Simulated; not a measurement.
# BN, response to strain

Start from BN in the wurtzite structure (space group P6_3mc, No. 186).

```
BN
1.0
    2.54100     0.00000     0.00000
   -1.27050     2.20057     0.00000
    0.00000     0.00000     4.20330
B N
2 2
Direct
  0.33333   0.66667   0.00027
  0.66667   0.33333   0.50027
  0.33333   0.66667   0.37473
  0.66667   0.33333   0.87473
```

Cartesian axes are those of the cell as printed.

Strains are applied to the cell and any free atomic positions relax.

Method: PBEsol/PAW, scalar-relativistic without spin-orbit coupling.

Notes on the quantities. energy relative to the base: free energy F.

```tsv
case	electron mass	energy relative to the base	band gap
base	0.30 mₑ along c, 0.50 mₑ across (at K)	0 meV/atom	4.96 eV
uniaxial strain ε_xx = −3.00 %	0.30 mₑ along z, 0.49 mₑ across (off the base's special points)	+17 meV/atom	4.66 eV
uniaxial strain ε_xx = −2.40 %	0.30 mₑ along z, 0.49 mₑ across (off the base's special points)	+11 meV/atom	4.73 eV
uniaxial strain ε_xx = −1.80 %	0.30 mₑ along z, 0.49 mₑ across (off the base's special points)	+5.9 meV/atom	4.79 eV
uniaxial strain ε_xx = −1.20 %	0.30 mₑ along z, 0.49 mₑ across (off the base's special points)	+2.6 meV/atom	(withheld)
uniaxial strain ε_xx = −0.60 %	0.30 mₑ along z, 0.50 mₑ across (at K)	+0.6 meV/atom	(withheld)
```

What belongs in the blanks?


- uniaxial strain ε_xx = −1.20 %, band gap: 4.85 eV
- uniaxial strain ε_xx = −0.60 %, band gap: 4.91 eV

Masses are band curvatures over ±0.01 Å⁻¹ around the edge. Stability against distortions was not tested. k-point labels follow each cell's own Brillouin zone.
